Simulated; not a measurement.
Data:

```
PbTe
1.0
    0.01482     3.15286     3.08715
    3.17138    -0.06265     3.16462
    3.15914     3.21809    -0.05041
Te Pb
1 1
Direct
  0.00000   0.00000   0.00000
  0.50000   0.50000   0.50000
```

No spin polarisation.

Calculations: PBEsol, PAW, 420 eV (scalar-relativistic without spin-orbit coupling). Settings: 9×9×9 k-points, 0.05 eV Fermi–Dirac smearing.

Task: Predict the pressure, smallest direct gap and band gap.

Result: 
- Pressure (mean of the normal stresses, compression positive): 2.21 GPa
- Smallest direct gap: 0.45 eV
- Band gap: 0.25 eV

Spin-orbit coupling, missing from the scalar runs, can matter with Pb and Te. The cells carry an imposed strain or load. No phonon test of stability was made. The cell was made from PbTe in the rock salt structure (space group Fm-3m, No. 225) by this change: strain tensor (xx, yy, zz, yz, xz, xy) = (−1.96, −0.13, −2.17, −1.99, +0.42, +0.04) %. The zero or small gap of PbTe under strain tensor (xx, yy, zz, yz, xz, xy) = (−1.96, −0.13, −2.17, −1.99, +0.42, +0.04) % can change with the level of theory.
